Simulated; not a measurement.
The reference is BeSe in the zinc blende structure (space group F-43m, No. 216; a = 5.129 Å).

The change: cell and atoms relaxed at a pressure of 0.3 GPa.

Levels (PAW): PBEsol (420 eV, no spin-orbit coupling); r2SCAN (500 eV, without spin-orbit coupling); HSE06 (420 eV, no spin-orbit coupling).

At the geometry relaxed with PBEsol, these levels gave the following band gaps, in shuffled order: (a) 3.44 eV, (b) 2.46 eV, (c) 3.08 eV.

Q: Match each gap to its level.

A: (a) HSE06; (b) PBEsol; (c) r2SCAN.

Single points use the geometry relaxed with PBEsol. The hybrid gap comes from the SCF mesh plus the semilocal run's edge points and a few special points and is an upper bound. Load acts through the strain it causes; cell and atoms are relaxed under it. Stability against distortions was not tested.
